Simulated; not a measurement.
The starting structures come from a database of crystals and need not be the phases stable at ambient conditions.

# Evanescent states of TeO2 (P4_32_12, not sure to be the ambient phase, 12 atoms a cell, 14.9 Å³ an atom) along the normal of (100)

Computed with r2SCAN (plane waves, PAW).

No gap correction and no spin-orbit coupling.

Energies count from the valence-band top; κ is the least over a 6×4 mesh across the current.

```csv
E (eV),κ (1/Å),where
0.09,0.155,Γ
0.26,0.260,Γ
0.42,0.322,Γ
0.59,0.358,Γ
0.77,0.385,Γ
0.94,[?],Γ
1.10,[?],off Γ
1.27,[?],off Γ
1.45,[?],off Γ
1.61,[?],off Γ
1.78,[?],off Γ
1.96,[?],off Γ
2.12,[?],off Γ
2.29,[?],off Γ
2.46,[?],off Γ
2.63,0.352,off Γ
2.81,0.326,off Γ
2.98,0.293,off Γ
3.15,0.249,off Γ
3.31,0.184,off Γ
```

Task: What belongs in the gaps?

Result: 
- 0.94, κ (1/Å): 0.400
- 1.10, κ (1/Å): 0.410
- 1.27, κ (1/Å): 0.415
- 1.45, κ (1/Å): 0.418
- 1.61, κ (1/Å): 0.418
- 1.78, κ (1/Å): 0.415
- 1.96, κ (1/Å): 0.409
- 2.12, κ (1/Å): 0.400
- 2.29, κ (1/Å): 0.388
- 2.46, κ (1/Å): 0.373
